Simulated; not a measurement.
Input:

```yaml
crystal:
  lattice:
    - [3.17783, 0.00000, 0.00000]
    - [0.00000, 3.17783, 0.00000]
    - [0.00000, 0.00000, 3.17783]
  atoms:
    - { symbol: Al, position: [0.00000, 0.00000, 0.00000] }
    - { symbol: Au, position: [0.50000, 0.50000, 0.50000] }
```

A single point on AlAu, its geometry relaxed with PBEsol without spin-orbit coupling.

Level of theory: PBEsol (PAW; 420 eV plane waves; spin-orbit coupling included). Settings: 15×15×15 k-points, 0.05 eV Fermi–Dirac smearing.

Predict the pressure and band gap.

The pressure is -1.1 GPa and the band gap is zero.

The geometry was relaxed to zero pressure without spin-orbit coupling, so the pressure here comes from switching the coupling on at a fixed cell; negative means that the cell would shrink. Whether these cells are dynamically stable was not tested. The cell is AlAu in the CsCl type structure (space group Pm-3m, No. 221; a cell from a computed database, its experimental status unchecked).
